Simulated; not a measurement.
Start from PbTe in the rock salt structure (space group Fm-3m, No. 225; a = 6.442 Å). Axes: x, y, z lie along the cube axes.

Structures relaxed with PBEsol, PAW, 420 eV (no spin-orbit coupling).

Base:

Simulated powder pattern, Cu Kα, λ = 1.54184 Å (kinematic, ideal powder, no thermal factors, no anomalous dispersion; the 14 strongest lines at most, above 2 %, up to 2θ = 90°):

```
2θ (°)  I/Imax (%)    hkl
------  ----------  -----
23.93           11  (111)
27.70          100  (200)
39.57           78  (220)
46.77          6.5  (311)
48.98           28  (222)
57.20           13  (400)
62.88          2.9  (331)
64.71           37  (420)
71.78           28  (422)
76.90          2.3  (511)
85.21          9.1  (440)
```

The change: tensile biaxial strain of 0.42 % in the plane normal to [111], as in epitaxy on a mismatched substrate; the out-of-plane cell vector and the atoms relax.

Task: Predict the new powder pattern.

Result: 
Simulated powder pattern, Cu Kα, λ = 1.54184 Å (kinematic, ideal powder, no thermal factors, no anomalous dispersion; the 14 strongest lines at most, above 2 %, up to 2θ = 90°):

| 2θ (°) | I/Imax (%) | hkl |
|---|---|---|
| 23.85 | 8.3 | (1 1 -1) |
| 27.66 | 100 | (200) |
| 39.40 | 39 | (2 0 -2) |
| 39.63 | 39 | (220) |
| 48.81 | 21 | (2 2 -2) |
| 49.21 | 7.0 | (222) |
| 57.12 | 13 | (400) |
| 64.45 | 19 | (4 0 -2) |
| 64.78 | 19 | (420) |
| 71.44 | 7.0 | (2 2 -4) |
| 71.60 | 14 | (4 2 -2) |
| 72.07 | 6.8 | (422) |
| 84.77 | 4.6 | (4 0 -4) |
| 85.38 | 4.5 | (440) |

The indices refer to the base's conventional cell; one index is shown for lines that coincide. The space group is now R-3m (No. 166).

No phonon test of stability was made.
